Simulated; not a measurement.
Take HgSe in the zinc blende structure (space group F-43m, No. 216; a = 6.1328 Å) as the base. Axes: x, y, z lie along the cube axes.

Method: Kohn–Sham DFT with the PBEsol functional, run with PAW and 420 eV plane waves, no spin-orbit coupling.

Base values:

The pressure is 0.0 GPa and the shortest interatomic distance is 2.656 Å. The gap is zero: filled and empty p-like bands touch at Γ, with the s-like level below them.

The change: uniaxial strain ε_zz = −1.50 %, all other strain components held at zero, atoms relaxed at fixed cell.

Question: What happens to the pressure, valley order, energy relative to the base and shortest interatomic distance?

Answer: The pressure (mean of the normal stresses, compression positive) goes from zero to 0.8 GPa; the valley order (the lowest conduction-band minima on the path, energy above the VBM, named in the base's zone) comes out as Γ 0.04 eV; L along [1-11] 1.04 eV; the energy rises by 1.3 meV/atom; the shortest interatomic distance falls by 0.0132 Å to 2.642 Å.

Spin-orbit coupling, missing from the scalar runs, can matter with Hg. Stability against distortions was not tested. All final runs are without spin polarisation. The 0.04 eV at Γ comes from the strain splitting of the p-like levels that touch in the base (0.048 eV at Γ itself; the VBM lies slightly off Γ), and is not the energy of an s-like conduction valley. It is below the smearing width of 0.05 eV, and spin-orbit coupling would change it.
